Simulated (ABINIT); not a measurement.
A self-consistent single point of Sb (R-3m, 2 atoms in the cell) with ABINIT

Method of the run: PBE, norm-conserving pseudopotentials (PseudoDojo nc-sr-05 PBE standard) (plane waves; ABINIT 10.0.3).

Input:

```
# Sb, PseudoDojo nc-sr-05 PBE standard
pp_dirpath "./"
pseudos "Sb.upf"
acell 3*1.0 Angstrom
rprim
         2.1635670088    1.2491359949    3.8061350000
        -2.1635670088    1.2491359949    3.8061350000
         0.0000000000   -2.4982719899    3.8061350000
natom 2
ntypat 1
znucl 51
typat 1 1
xcart
         0.0000000000   -0.0000000000    5.7884225968
         0.0000000000   -0.0000000000   15.7892356333
ecut 40
occopt 3
tsmear 0.00499791
nband 21
kptopt 1
ngkpt 8 8 8
nshiftk 1
shiftk 0 0 0
nstep 50
tolvrs 1.0e-11
prtwf 0
prtden 0
```

Output (repeated stretches shortened):

```
 Symmetries : space group R-3 m (#166); Bravais hR (rhombohedral)

 -outvars: echo values of preprocessed input variables --------
            acell      1.8897261329E+00  1.8897261329E+00  1.8897261329E+00 Bohr
             ecut      4.00000000E+01 Hartree
              ixc     -101130
         kptrlatt        8    0    0      0    8    0      0    0    8
          kptrlen      6.54167859E+01
            natom           2
            nband          21
            ngfft          50      50      50
             nkpt          65
            nstep          50
             nsym          12
           ntypat           1
           occopt           3
            rprim      2.1635670088E+00  1.2491359949E+00  3.8061350000E+00
                      -2.1635670088E+00  1.2491359949E+00  3.8061350000E+00
                       0.0000000000E+00 -2.4982719899E+00  3.8061350000E+00
          spgroup         166
           tolvrs      1.00000000E-11
           tsmear      4.99791000E-03 Hartree
            typat      1  1
             xred      2.6825999883E-01  2.6825999883E-01  2.6825999881E-01
                       7.3173999681E-01  7.3173999681E-01  7.3173999679E-01
            znucl       51.00000

== DATASET  1 ==================================================================

 Real(R)+Recip(G) space primitive vectors, cartesian coordinates (Bohr,Bohr^-1):
 R(1)=  4.0885491  2.3605249  7.1925528  G(1)=  0.1222928  0.0706058  0.0463442
 R(2)= -4.0885491  2.3605249  7.1925528  G(2)= -0.1222928  0.0706058  0.0463442
 R(3)=  0.0000000 -4.7210499  7.1925528  G(3)=  0.0000000 -0.1412115  0.0463442
 Unit cell volume ucvol=  4.1649723E+02 bohr^3
 Angles (23,13,12)=  5.67468747E+01  5.67468747E+01  5.67468747E+01 degrees

 getcut: wavevector=  0.0000  0.0000  0.0000  ngfft=  50  50  50
         ecut(hartree)=     40.000   => boxcut(ratio)=   2.04155

12 -101130 3 -1 1434                          pspcod,pspxc,lmax,lloc,mmax
     nproj     2     2     2     2

   3.32372973E+03                                ecore*ucvol(ha*bohr**3)

_setup2: Arith. and geom. avg. npw (full set) are    5032.209    5032.202

--- !BeginCycle
solver: {iscf: 7, nstep: 50, nline: 4, wfoptalg: 0, }
tolerances: {tolvrs: 1.00E-11, }
...

     iter   Etot(hartree)      deltaE(h)  residm     vres2
 ETOT  1  -181.46469154887    -1.815E+02 8.677E-01 1.771E+00
 ETOT  2  -181.86488159146    -4.002E-01 4.352E-02 3.464E+00
 ETOT  3  -181.86531486791    -4.333E-04 6.088E-03 7.815E-01
 ETOT  4  -181.86541176650    -9.690E-05 7.002E-03 2.941E-02
 ETOT  5  -181.86541364049    -1.874E-06 3.588E-03 1.073E-02
 ETOT  6  -181.86541489913    -1.259E-06 7.984E-04 1.710E-04
 ETOT  7  -181.86541490960    -1.046E-08 2.130E-04 2.561E-06
 ETOT  8  -181.86541490981    -2.138E-10 5.094E-05 1.557E-07
 ETOT  9  -181.86541490982    -7.816E-12 3.405E-05 5.106E-09
 ETOT 10  -181.86541490982    -4.974E-12 4.326E-05 6.688E-11
 ETOT 11  -181.86541490982     1.762E-12 1.491E-05 8.865E-13

 At SCF step   11       vres2   =  8.86E-13 < tolvrs=  1.00E-11 =>converged.

 Cartesian components of stress tensor (hartree/bohr^3)
  sigma(1 1)= -6.69830571E-05  sigma(3 2)=  1.67216935E-13
  sigma(2 2)= -6.69830569E-05  sigma(3 1)=  0.00000000E+00
  sigma(3 3)= -5.65054107E-05  sigma(2 1)=  0.00000000E+00

 ----iterations are completed or convergence reached----

 reduced coordinates (array xred) for    2 atoms
       0.268259998834      0.268259998834      0.268259998814
       0.731739996810      0.731739996810      0.731739996790
 cartesian forces (eV/Angstrom) at end:
    1     -0.00000000000000    -0.00000000000000    -0.28409735034395
    2     -0.00000000000000    -0.00000000000000     0.28409735034395
 frms,max,avg= 1.6402368E-01 2.8409735E-01   0.000E+00  0.000E+00  0.000E+00 e/A
 length scales=  1.889726132886  1.889726132886  1.889726132886 bohr
              =  1.000000000000  1.000000000000  1.000000000000 angstroms
 Fermi (or HOMO) energy (hartree) =   0.10910   Average Vxc (hartree)=  -0.36789
 Eigenvalues (hartree) for nkpt=  65  k points:
 kpt#   1, nband= 21, wtk=  0.00195, kpt=  0.0000  0.0000  0.0000 (reduced coord)
  -0.97395   -0.97395   -0.97092   -0.97092   -0.96994   -0.96685   -0.96685   -0.96668
  -0.96390   -0.96390   -0.35446   -0.07212    0.03475    0.04346    0.04346    0.17897
   0.20483    0.20483    0.30126    0.30126    0.30765
      occupation numbers for kpt#   1
   2.00000    2.00000    2.00000    2.00000    2.00000    2.00000    2.00000    2.00000
   2.00000    2.00000    2.00000    2.00000    2.00000    2.00000    2.00000    0.00000
   0.00000    0.00000    0.00000    0.00000    0.00000
 prteigrs : prtvol=0 or 1, do not print more k-points.

--- !EnergyTerms
comment             : Components of total free energy in Hartree
kinetic             :  1.06629239688891E+02
hartree             :  4.50253693415747E+01
xc                  : -4.53841152484872E+01
Ewald energy        : -1.06931869571503E+02
psp_core            :  7.98019646323805E+00
local_psp           : -9.30585977707279E+01
non_local_psp       : -9.61248544392842E+01
internal            : -1.81864631536298E+02
'-kT*entropy'       : -7.83373523610347E-04
total_energy        : -1.81865414909822E+02
total_energy_eV     : -4.94880961596934E+03
band_energy         : -2.02907457683344E+01
...

-Cartesian components of stress tensor (GPa)         [Pressure=  1.8680E+00 GPa]
- sigma(1 1)= -1.97070925E+00  sigma(3 2)=  4.91969124E-09
- sigma(2 2)= -1.97070924E+00  sigma(3 1)=  0.00000000E+00
- sigma(3 3)= -1.66244630E+00  sigma(2 1)=  0.00000000E+00

 Calculation completed.
```

The run converged in 11 iterations.

The starting cell comes from a database of computed structures (which also holds hypothetical and non-ambient phases and stackings), without a prior relaxation at this level. Its lattice was rescaled by a random factor within 2.5 % of one.

Cost on one core of a shared machine: roughly 10 min.
